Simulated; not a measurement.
Structure of amorphous Al₂₈O₄₄Hf (periodic cell):

```
Al28HfO44
1.0
    9.60243    -0.01873    -0.20135
   -0.01873     8.80392     0.02885
   -0.20135     0.02885     9.49761
Al O Hf
28 44 1
Cartesian
  2.78087   7.65358   7.19205
  0.04068   4.25817   0.06763
  9.24776   1.58959   9.22379
  8.17266   8.26848   4.40371
  4.40397   5.89060   5.87457
  7.03675   3.49405   3.24419
  0.18684   5.78757   7.01961
  7.29135   1.23788   6.65628
  5.58136   2.38475   0.17149
  2.77979   4.56708   8.27874
  5.03113   8.53562   4.97417
  3.18022   8.20393   2.65808
  4.77160   3.12328   6.03152
  0.41132   0.25145   7.16990
  5.87441   6.70725   2.79608
  2.24429   1.16191   4.92108
  7.22723   0.84971   1.90213
  9.49533   5.63633   4.06998
  2.62197   2.96711   1.32755
  6.94991   6.28210   6.38682
  2.72776   5.74184   1.89499
  4.70452   2.10111   3.41239
  7.12633   3.74262   7.52488
  2.88378   1.41245   8.22899
  5.46267   8.08354   8.90469
  9.05875   2.43200   4.65399
  2.13487   4.12971   4.41650
  6.85732   5.34872   0.66891
  7.15445   8.05424   2.82418
  2.00283   0.27338   3.45405
  1.03209   5.23353   5.55087
  3.35556   3.05372   7.50041
  2.14774   0.59954   6.60728
  5.96652   6.86228   0.71582
  5.99575   2.41146   1.99487
  5.91278   2.23730   7.33242
  8.59848   4.13657   3.88389
  4.04284   6.61339   2.65836
  3.66039   4.42996   5.21312
  5.74460   6.69622   4.71882
  6.32907   0.72485   0.23482
  3.78012   8.60805   8.40227
  0.95441   7.35231   7.44605
  8.10900   2.76589   6.16585
  4.71970   0.24707   3.12459
  3.64381   7.56164   5.60436
  6.72684   0.26716   5.28497
  4.06219   1.51068   5.15753
  2.00065   7.34561   1.38266
  1.25967   2.64361   4.84474
  9.46855   7.23390   3.26874
  3.10589   4.59881   0.61928
  8.13539   5.31802   7.45088
  6.59296   5.07960   2.41572
  8.27751   3.04506   8.85100
  0.99499   4.76862   8.30783
  8.39770   6.68236   5.36803
  8.45142   0.54620   7.81556
  1.52200   5.14000   3.04164
  3.78150   2.00184   0.35986
  6.01718   4.05553   9.19770
  9.34590   0.57069   5.25602
  8.75843   5.66271   0.66165
  0.89202   2.95147   0.98073
  3.21282   2.99663   2.97064
  5.79425   3.08026   4.43684
  5.82561   4.78579   6.52003
  1.17548   1.09368   8.71526
  8.89362   0.44111   1.03948
  6.13540   7.45522   7.41782
  8.05223   1.82279   3.23170
  3.44215   5.97824   7.49743
  0.00593   7.45578   1.58048
```

Methods: PBE, scalar-relativistic without spin-orbit coupling; r2SCAN, scalar-relativistic without spin-orbit coupling; HSE06, scalar-relativistic without spin-orbit coupling. Neutral PBE cell, which sets geometry, pressure and energy: sampling: a 2×2×2 Γ-centred mesh; Fermi-Dirac width 0.02 eV; no spin polarisation. Exact exchange is cut at the faces of this 9 Å cell, which leaves hybrid gaps a finite-size error.

Preparation: random packing, a CHGNet melt and quench, and a DFT relaxation. O atoms were pushed apart during the dynamics, to hinder bonds among them. The hot cell started wider than the set density and was brought back towards it in steps. It is the lowest in DFT energy of 2 quenches. It is a model cell: composition and starting density were chosen by hand, and all elements were melted together. No dispersion term was used. The simulated quench is rapid and tends to freeze in more defects than a deposited or slowly cooled glass has. One small periodic cell is one sample of the glass; other quenches scatter about these values. The volume was held where the preparation left it and the shape relaxed.

Problem. Give the pressure, the energy against reference phases and the spacing of the highest filled and lowest empty levels.

Solution. 
```json
{
  "Pressure on a 2×2×2 Γ-centred mesh": "-0.06 GPa",
  "Largest force and stress component on that mesh (the relaxation ran on the zone centre alone)": "0.05 eV/Å and 0.2 GPa",
  "Energy relative to corundum + HfO2 (P2_1/c) (lowest mix at this level among the phases computed, not always the ambient ones)": "0.150 eV/atom",
  "Level gap on a 2×2×2 Γ-centred mesh (PBE)": "3.62 eV",
  "Level gap at the zone centre (PBE)": "3.61 eV",
  "Level gap at the zone centre (r2SCAN)": "4.24 eV",
  "Level gap at the zone centre (HSE06)": "5.30 eV",
  "Distance between the nearest levels spread over more than a fifth of the atoms or a third of the atoms of their main element (six at least) (PBE, zone centre)": "4.07 eV"
}
```

Problem. At PBE and the zone centre, how localised are the states just below and above the Fermi level (participation number: the atoms over which a state spreads)?

Solution. The highest filled state is spread over 7.7 atoms' worth, largest on O44, with weights by element (charge in smoothed Voronoi cells) O 0.95, Al 0.05, Hf 0.00. The lowest empty state is spread over 48.6 atoms' worth, largest on Al12, with weights by element (charge in smoothed Voronoi cells) O 0.60, Al 0.36, Hf 0.04.

At PBE the levels at the filled edge of the gap are localised (band-tail or defect states), and the nearest spread-out levels lie 4.1 eV apart at the zone centre.

Neighbours within Al-Al 2.66 Å, Al-O 2.26 Å, Al-Hf 3.00 Å, O-O 1.58 Å, O-Hf 2.65 Å, Hf-Hf 3.34 Å count as bonded. Two cations that share two anions don't count as bonded, nor two that share one unless they lie closer than Al-Al 2.59 Å, Al-Hf 2.92 Å, Hf-Hf 3.25 Å.

Added carriers, by PBE, scalar-relativistic without spin-orbit coupling on the zone centre alone. Charged cells keep the cell fixed and stand in a uniform background, with no image correction, at a width of 0.01 eV; where the count is odd the moment is locked at 1 μB, unless the neutral cell bore moments. Each starts from the undistorted neutral geometry alone. PBE's self-interaction favours spread-out carriers, so it can miss traps that a hybrid finds.

Problem. What happens at PBE when the cell takes an extra electron and the atoms relax?

Solution. Relaxation lowers the charged cell by 0.14 eV. The largest moves are Al12 0.32 Å, O49 0.22 Å, O38 0.14 Å, Hf73 0.13 Å. The level that holds the added charge spreads over 10.1 atoms' worth, most on Al12 (weight 0.29): a partly localised carrier. No bond crosses its cut-off with a change of over 0.15 Å (metal-metal contacts aside). Made neutral again at that geometry, the cell lies +0.52 eV from the neutral start.

Problem. What happens at PBE when the cell takes a hole and the atoms relax?

Solution. Relaxation lowers the charged cell by 0.13 eV. The largest moves are Al13 0.08 Å, O66 0.05 Å, Al23 0.05 Å, Al26 0.04 Å. The level that was emptied spreads over 9.4 atoms' worth, most on O66 (weight 0.19): a partly localised carrier. No bond crosses its cut-off with a change of over 0.15 Å (metal-metal contacts aside). Made neutral again at that geometry, the cell lies +0.21 eV from the neutral start.
